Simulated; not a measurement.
An input (PBE (PAW; 420 eV plane waves; no spin-orbit coupling)):

Input:
```yaml
crystal:
  lattice:
    - [0, 1.9727453715, 1.9628816446]
    - [1.9727453715, 0, 1.9628816446]
    - [1.9727453715, 1.9727453715, 0]
  atoms:
    - { symbol: Pd, position: [0, 0, 0] }
basis: { ecutwfc: 420, ecutrho_ratio: 4, xc_grid: 2, fft_grid_basis: typed }
kpoints: { mp_grid: { grid: [29, 29, 29] } }
hamiltonian:
  xc: pbe
  dispersion: none
  pseudopotentials: { kind: paw }
scf: { occupations: { method: fermi_dirac, width: 0.1 }, convergence: { dr2_threshold: 0.0000000001 } }
relax: { f_tol: 0.005, max_steps: 50 }
output: { forces: true, stress: true }
checkpoint: { write: state.ck, write_every: 1000 }
```

Task: Which symmetry and how many k-points will the program report, and about how many plane waves at Γ?

Result: Space group I4/mmm (ITA 139) with 16 operations, k-points 1800 of 24389, and 307 plane waves at Γ.

Task: And the final pressure?

Result: 0.84 GPa (compression positive).

The cells carry an imposed strain or load. Stability against distortions was not tested. The final runs are not spin-polarised. The cell was made from Pd in the fcc (Cu type) structure (space group Fm-3m, No. 225) by this change: uniaxial strain ε_zz = −0.50 %.
